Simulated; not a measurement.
Consider a periodic stack without vacuum, rock-salt ZrN (0 0 1) on zinc-blende InAs (0 0 1) (film strained to the substrate, started from cuts of the bulks and a machine-learned relaxation; slabs As5In6 and N8Zr8, which can lie off the formulas): substrate slab As5In6, film N8Zr8, surface cells [[1, 0], [1, 1]] and [[0, -1], [2, 1]], film strained by -4.8 and -4.8 %, outermost planes In/In and NZr/NZr as cut, which need not be the usual terminations and can put a slab off its formula. Its start:

```xyz
27
Lattice="4.3739 0.0000 -0.0368 0.0000 4.3739 -0.0535 -1.3356 0.0152 27.2250" Properties=species:S:1:pos:R:3 pbc="T T T"
As    -0.5161     2.8818     1.4402
As    -0.0629     1.9505     8.8040
As     2.1129     3.9802     5.6308
As     0.4470     2.2219    16.0771
As     1.9546     4.1760    11.9607
In    -0.0974     3.9561     4.0728
In     1.7308     1.5143     2.4026
In    -0.1958     4.1717    10.3265
In     2.1257     1.8003     7.2388
In     2.0804     4.3556    15.4560
In     1.0461     2.0097    13.2939
N     -0.9775     3.7463    21.0970
N      1.2047     1.5638    21.1346
N      1.2094     3.7290    18.9707
N     -1.0041     1.5169    19.0110
N     -0.9112     3.8353    25.8777
N      1.2381     1.6105    25.9034
N      1.2331     3.7828    23.7499
N     -0.9591     1.6003    23.7935
Zr     1.2104     3.7511    21.2131
Zr    -0.9803     1.5621    21.2576
Zr    -0.9821     3.7011    18.6717
Zr     1.1906     1.5299    18.6730
Zr     1.2685     3.8120    26.1994
Zr    -0.9363     1.6432    26.2410
Zr    -0.9558     3.7847    23.6473
Zr     1.2279     1.5952    23.6607
```

The start was prepared with a machine-learned potential, which moved an As atom outside the outermost In at both faces of the InAs slab, so that As and no longer In lies nearest the film. The relaxation from there keeps this order, and the result is one local minimum, with the in-plane cell held and forces under 0.04 eV/Å; the film can end far from its bulk form.

All values below come from PBE (plane waves to 420 eV, PAW). Spin–orbit coupling is left out; the runs are not spin-polarised; PBE gaps are too small against experiment. Its k-point mesh 7×7×1, Fermi–Dirac width 0.05 eV.

Question: Predict the relaxed interface.

Answer: 
```
Item                                                                                       Result
--------------------------------------------------------------------------------  ---------------
interface area                                                                            19.1 Å²
period                                                                                    26.18 Å
heights between the nearest atoms of the two slabs at the two interfaces          2.35 and 2.23 Å
As–Zr contacts across the interfaces within 1.22 times the sum of covalent radii   4, mean 2.91 Å
In–Zr contacts across the interfaces within 1.22 times the sum of covalent radii   4, mean 3.23 Å
```
